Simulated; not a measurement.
Start from WSe$_{2}$ in the 2H-MoS2 type structure (space group P6_3/mmc, No. 194; a = 3.279 Å, c = 12.786 Å; layered, stacked along the Cartesian z axis). Axes: x lies along a and z along c of the hexagonal cell.

(Cell as relaxed with PBE-D3(BJ).)

Levels (PAW): PBE-D3(BJ) (420 eV, no spin-orbit coupling); r2SCAN+rVV10 (500 eV, scalar-relativistic without spin-orbit coupling).

Each level relaxes its own structure.

```csv
base,PBE-D3(BJ),r2SCAN+rVV10
volume per atom,19.84 Å³,20.67 Å³
lattice parameter a,3.279 Å,3.300 Å
band gap,0.87 eV,1.12 eV
```

Now apply this change: biaxial strain −4.25 %, plane normal [001], relaxed out of plane (Cartesian); in-plane vectors clamped, the third vector and the atoms free.

| quantity | PBE-D3(BJ) | r2SCAN+rVV10 |
|---|---|---|
| gap character | indirect, K → K–Γ (44 % along) | [?] |
| ratio −ε⊥/ε∥ | 0.40 | [?] |
| shift of the gap caused by the change | -0.11 eV | [?] |

**Question.** Predict the r2SCAN+rVV10 column.

**Answer.** 
- gap character, r2SCAN+rVV10: indirect, K → K–Γ (about halfway along, at k = (0.182, 0.364, 0) where K is (1/3, 2/3, 0))
- ratio −ε⊥/ε∥, r2SCAN+rVV10: 0.47
- shift of the gap caused by the change, r2SCAN+rVV10: -0.03 eV

They agree on the gap character, with the conduction band minimum in the same valley between K and Γ; PBE-D3(BJ)'s ratio −ε⊥/ε∥ lies 0.07 below r2SCAN+rVV10's; PBE-D3(BJ)'s shift of the gap caused by the change lies 0.08 eV below r2SCAN+rVV10's. Neither level is exact; r2SCAN+rVV10 is the comparison here, not a measurement.

With W present, leaving out spin-orbit coupling can change the band edges. Whether these cells are dynamically stable was not tested.
